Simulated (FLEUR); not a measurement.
Short convergence ladders for Ba (Im-3m, 1 atom in the cell)

```yaml
crystal:
  lattice:
    - [-2.49745, 2.49745, 2.49745]
    - [2.49745, -2.49745, 2.49745]
    - [2.49745, 2.49745, -2.49745]
  atoms:
    - { symbol: Ba, position: [0.00000, 0.00000, 0.00000] }
```

Base method: PBE, all-electron FLAPW (FLEUR), scalar-relativistic valence run with FLEUR.

Base settings: Kmax = 3.8 1/bohr; GmaxXC = 11.4 1/bohr; xcFunctional = pbe; jspins = 1; l_soc = F; mode = hist; fermiSmearingEnergy = 0.00367493 Htr; mesh (inpgen div1-3) = 4 4 4; inpgen gamma flag = true; Gmax = 11.4 1/bohr.

Core times come from one kind of shared machine, to one figure; runs under 30 s give none.

**The width of Fermi-Dirac smearing**

In this ladder: kpt_div = 7 7 7; kpt_gamma = false.

Narrow widths need finer meshes than wide ones, so the last steps can hold mesh noise.

Only quantities that move along the ladder and can be compared are tabulated; pressure and forces are left out, as mesh noise rules them at narrow widths.

```tsv
fermiSmearingEnergy	free energy less the last step's (meV/atom)	energy extrapolated to zero width less the last step's (meV/atom)
0.0367493 Htr	-2178.81	-427.88
0.0183747 Htr	-571.17	-39.82
0.0110248 Htr	-139.62	5.48
0.00734986 Htr	0.00	0.00
```

Widest fermiSmearingEnergy that holds the energy extrapolated to zero width within 2 meV/atom: not settled: the last two steps still differ by 5.5 meV/atom, over half the tolerance, so the ladder does not show it.

Widest fermiSmearingEnergy that holds the free energy within 5 meV/atom: not settled: the last two steps still differ by 140 meV/atom, over half the tolerance, so the ladder does not show it.

The extrapolation to zero width removes most of the smearing's effect on the energy.

**The width of Gaussian smearing**

In this ladder: mode = gauss; kpt_div = 7 7 7; kpt_gamma = false.

Narrow widths need finer meshes than wide ones, so the last steps can hold mesh noise.

Only quantities that move along the ladder and can be compared are tabulated; pressure and forces are left out, as mesh noise rules them at narrow widths.

```tsv
fermiSmearingEnergy	total energy (no entropy term) less the last step's (meV/atom)
0.0367493 Htr	435.47
0.0183747 Htr	103.84
0.0110248 Htr	25.82
0.00734986 Htr	10.60
0.00367493 Htr	3.77
0.00183747 Htr	0.00
```

Widest fermiSmearingEnergy that holds the total energy (no entropy term) within 5 meV/atom: not settled: the last two steps still differ by 3.8 meV/atom, over half the tolerance, so the ladder does not show it.

**The mesh under tetrahedron occupations**

In this ladder: mode = tetra; fermiSmearingEnergy = 0.0001 Htr.

Only quantities that move along the ladder and can be compared are tabulated.

```tsv
kpt_div	free energy less the last step's (meV/atom)	core time / last (rough)
4 4 4	37.32	–
5 5 5	33.25	–
6 6 6	31.76	–
7 7 7	18.53	–
9 9 9	14.13	–
11 11 11	9.23	0.2
14 14 14	4.69	0.4
17 17 17	2.22	0.5
22 22 22	0.00	1
```

Coarsest kpt_div that holds the free energy within 2 meV/atom: not settled: the last two steps still differ by 2.2 meV/atom, over half the tolerance, so the ladder does not show it.

On the base run: the starting cell has typed, rounded lattice constants, without a prior relaxation at this level. Its lattice was rescaled by up to half a per cent. Values depend on the basis (sphere radii, cutoffs, local orbitals), which need not be converged.

Left out of this page: 3 runs of the series outside the window shown, repeating another row's setting, or not comparable.
